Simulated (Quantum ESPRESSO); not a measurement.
**Short convergence ladders for Zn (P-3m1, 2 atoms in the cell)**

```yaml
crystal:
  lattice:
    - [1.33665, -2.31515, 0.00000]
    - [1.33665, 2.31515, 0.00000]
    - [0.00000, 0.00000, 4.97475]
  atoms:
    - { symbol: Zn, position: [0.33333, 0.66667, 0.26005] }
    - { symbol: Zn, position: [0.66667, 0.33333, 0.75000] }
```

Base method: PBE, PSlibrary ultrasoft (PBE) pseudopotentials (plane waves; Quantum ESPRESSO).

Base settings: ecutwfc = 50 Ry; ecutrho = 300 Ry; occupations = smearing; smearing = gaussian; degauss = 0.0073499 Ry; potentials = {Zn: Zn.pbe-dn-rrkjus_psl.1.0.0.UPF}; K_POINTS = automatic 10 10 5 0 0 0; conv_thr = 1e-09 Ry; mixing_beta = 0.3.

The count of work is k-points × plane waves × bands × iterations; it is no time. 

**The k-point mesh at a smearing width of 0.02 eV**

In this ladder: degauss = 0.00147 Ry.

Only quantities that move along the ladder and can be compared are tabulated.

| K_POINTS | free energy less the last step's (meV/atom) | pressure (GPa) | largest difference of a force vector from the last step's (eV/Å) | count of work / last |
|---|---|---|---|---|
| automatic 5 5 3 0 0 0 | 5.21 | -2.45 | 0.060 | 0.012 |
| automatic 6 6 3 0 0 0 | 10.57 | -3.10 | 0.052 | 0.019 |
| automatic 7 7 4 0 0 0 | -29.83 | -3.42 | 0.015 | 0.031 |
| automatic 11 11 5 0 0 0 | 8.87 | -3.01 | 0.006 | 0.068 |
| automatic 15 15 7 0 0 0 | -0.87 | -3.28 | 0.006 | 0.19 |
| automatic 23 23 11 0 0 0 | 1.79 | -3.24 | 0.008 | 0.62 |
| automatic 27 27 13 0 0 0 | 0.00 | -3.26 | 0.000 | 1.0 |

Coarsest K_POINTS that holds the forces within 0.02 eV/Å of the last step, with all finer ones: automatic 7 7 4 0 0 0, at 0.031 of the last step's count of work; the step before is off by 0.052 eV/Å.

Coarsest K_POINTS that holds the pressure within 0.05 GPa of the last step, with all finer ones: automatic 15 15 7 0 0 0, at 0.19 of the last step's count of work; the step before is off by 0.25 GPa.

Coarsest K_POINTS that holds the free energy within 2 meV/atom: not settled: the last two steps still differ by 1.8 meV/atom, over half the tolerance, so the ladder does not show it.

**The width of Fermi-Dirac smearing**

In this ladder: smearing = fermi-dirac; K_POINTS = automatic 16 16 8 0 0 0.

Narrow widths need finer meshes than wide ones, so the last steps can hold mesh noise.

Only quantities that move along the ladder and can be compared are tabulated; pressure and forces are left out, as mesh noise rules them at narrow widths.

```tsv
degauss	free energy less the last step's (meV/atom)	energy extrapolated to zero width less the last step's (meV/atom)
0.073499 Ry	-463.17	47.44
0.036749 Ry	-99.07	12.00
0.02205 Ry	-29.05	5.30
0.0073499 Ry	0.00	0.00
```

Widest degauss that holds the energy extrapolated to zero width within 2 meV/atom: not settled: the last two steps still differ by 5.3 meV/atom, over half the tolerance, so the ladder does not show it.

Widest degauss that holds the free energy within 5 meV/atom: not settled: the last two steps still differ by 29 meV/atom, over half the tolerance, so the ladder does not show it.

The extrapolation to zero width removes most of the smearing's effect on the energy.

**The SCF threshold**

The mesh stays at the base's, so the ladder's end is converged at best in this setting alone.

Only quantities that move along the ladder and can be compared are tabulated.

| conv_thr | free energy less the last step's (meV/atom) | largest difference of a force vector from the last step's (eV/Å) | count of work / last |
|---|---|---|---|
| 0.0073 Ry | 10.90 | 1.631 | 0.077 |
| 7.3e-05 Ry | 0.03 | 0.030 | 0.31 |
| 7.3e-07 Ry | 0.00 | 0.031 | 0.46 |
| 7.3e-09 Ry | 0.00 | 0.004 | 0.69 |
| 1e-09 Ry | 0.00 | 0.000 | 0.77 |
| 7.3e-14 Ry | 0.00 | 0.000 | 1.0 |

Coarsest conv_thr that holds the forces within 0.005 eV/Å of the last step, with all finer ones: 7.3e-09 Ry; the step before is off by 0.031 eV/Å.

Coarsest conv_thr that holds the free energy within 0.5 meV/atom of the last step, with all finer ones: 7.3e-05 Ry, at 0.31 of the last step's count of work; the step before is off by 11 meV/atom.

On the base run: the starting cell has typed, rounded lattice constants, without a prior relaxation at this level. Its lattice was rescaled by up to half a per cent. One atom was moved a little off its site on purpose. In the base run, with a pressure of about -3 GPa the cell is away from its equilibrium volume at this level.

Left out of this page: 2 runs of the series outside the window shown, repeating another row's setting, or not comparable.
